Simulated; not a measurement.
**Generalised stacking-fault line: Li (bcc), {100} plane, cut in the gap of 1.72 Å, slip along <100>**

Method: PBE (plane waves to 420 eV, PAW).

One fault in a tilted periodic cell of 8 layers (13.742 Å high, held); atoms relax along the normal alone, which with the held height raises the peaks somewhat. Slip vector 3.436 Å long. k-points: Γ-centred 12×12×3 mesh; occupations: Fermi-Dirac, 0.10 eV; spin polarisation not allowed. Spin-orbit coupling is left out.

```
fraction of slip | γ (mJ/m²)
    0.000 |  0
    0.083 | ### 32
    0.167 | ########## 111
    0.250 | ################## 201
    0.333 | ######################## 275
    0.417 | ############################# 323
    0.500 | ############################## 339
    0.583 | ############################ 322
    0.667 | ######################## 273
    0.750 | ################# 197
    0.833 | ######### 106
    0.917 | ## 27
```

```yaml
highest_fault_energy_on_the_line: 339 mJ/m² at 0.50 of the slip
inner minima (faults that can rest on this line): none on the points computed
steepest rise (ideal shear stress of rigid slip, from neighbouring points): 3.1 GPa
pressure_of_the_held_cell_at_the_peak: 0.29 GPa
```
